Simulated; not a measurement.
Start from ZnS in the zinc blende structure (space group F-43m, No. 216; a = 5.357 Å).

The other end (x = 1) is CdS in the zinc blende structure (space group F-43m, No. 216): 24.70 Å³/atom, gap 1.01 eV.

Computed with an electronic-structure code, PBEsol, PAW, cutoff 420 eV, no SOC.

Before the change:

| Property | Value |
|---|---|
| Band gap | 2.09 eV |

It is then changed as follows: Cd replaces 25.0 % of the Zn, ordered in a cell of 8 atoms (starting symmetry P-43m) and fully relaxed.

Starting cell:

```xyz
8
Lattice="-5.4812 0.0000 0.0000 0.0000 -5.4812 0.0000 0.0000 0.0000 5.4812" Properties=species:S:1:pos:R:3 pbc="T T T"
S     -1.3703    -1.3703     4.1109
S     -4.1109    -1.3703     1.3703
S     -1.3703    -4.1109     1.3703
S     -4.1109    -4.1109     4.1109
Zn     0.0000     0.0000     0.0000
Zn    -2.7406    -5.4812     2.7406
Cd    -5.4812    -2.7406     2.7406
Zn    -2.7406    -2.7406     0.0000
```

**Question.** Predict the new mixing energy.

**Answer.** The mixing energy is +15 meV/atom.

**Question.** What happens to the band gap?

**Answer.** The band gap falls by 0.364 eV (2.09 eV → 1.72 eV).

**Question.** How does this affect the deviation of the volume from the linear?

**Answer.** The deviation of the volume from the linear (Vegard-type) interpolation comes out as -0.5 %.

**Question.** Predict the new mean first-shell distances.

**Answer.** The mean first-shell distances comes out as Zn–S 2.333 Å (end compound 2.320 Å), Cd–S 2.487 Å (end compound 2.522 Å).

These are small ordered cells, not random alloys; other orderings at the same x differ. Stability against distortions was not tested.
